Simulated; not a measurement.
Take Sb in the A7 type structure (space group R-3m, No. 166; a = 4.2685 Å, c = 10.7177 Å (hexagonal axes)) as the base.

All numbers come from PBEsol-D3(BJ), no spin-orbit coupling.

One change was made to it. Results:

The shortest interatomic distance shrinks by 0.078 bohr, from 5.500 bohr to 5.422 bohr; the density rises by 1.39 g/cm³, from 7.17 g/cm³ to 8.56 g/cm³.

**Question.** Name the change that was made.
(A) pressure −2 GPa
(B) pressure 30 GPa
(C) pressure 50 GPa
(D) pressure 75 GPa
(E) pressure 15 GPa

**Answer.** E, pressure 15 GPa. For comparison, the density in the other runs: pressure 75 GPa gives 12.10 g/cm³; pressure −2 GPa gives 6.86 g/cm³; pressure 30 GPa gives 9.40 g/cm³; pressure 50 GPa gives 11.20 g/cm³.

At 15 and 30 GPa the structure is a slightly distorted simple cubic one, with all nearest neighbours at equal distance; at 50 and 75 GPa it is body-centred cubic. Load acts through the strain it causes; cell and atoms are relaxed under it. No phonon test of stability was made. Competing high-pressure phases were not computed. Along this pressure series the structure jumps between pressure 3 GPa and pressure 7 GPa; cells beyond that are another form of it.
